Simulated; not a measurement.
# Monolayer 1H MoTe2 under +4 % biaxial strain

The numbers are results of HSE06, at the PBE geometry (plane waves to 420 eV, PAW), not measurements.

Slab: 3 atoms; k 6x6x1, smearing 0.025 eV, dipole-corrected; single point; on the structure that PBE left under its start's symmetry; no spin, no spin-orbit, no U.

* **gap of the slab on its k-mesh**: 1.14 eV
* **highest filled level below the top vacuum level**: 5.39 eV
* **cost**: very roughly 4 core-minutes
